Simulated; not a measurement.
**MgSe (F-43m, No. 216, 2 atoms in the cell; start mp-13031; another space group than a measured phase of this formula): properties by level of theory**

| level (code) | lattice parameter a (Å) | band gap (eV) |
|---|---|---|
| LDA | 5.871 | 2.55 |
| PBEsol | 5.937 | 2.52 |
| HSE06 | 5.953 | 3.64 |

Computed values are for a static lattice. Levels without +SOC have no spin–orbit coupling; where heavier elements are present it shifts gaps, mostly down, and can invert bands.  Lattice parameters are from each level's own relaxation. Gaps are at the level's own equilibrium cell, except the HSE06 gap, which is at the PBEsol cell. Cutoffs and k meshes differ between the levels. The program's density-functional and Hartree–Fock values are scalar-relativistic unless marked +SOC, with PAW data made under PBE.

Caveats: the relaxation could not lower the start's symmetry, so the cell can be a saddle point above a distorted one (HSE06). The program's density-functional and Hartree–Fock values are scalar-relativistic unless marked +SOC, with PAW data made under PBE.

Static lattice: no zero-point or thermal effects.

A start named mp-… is a Materials Project structure, which need not be a measured phase.

The program is an electronic-structure code.
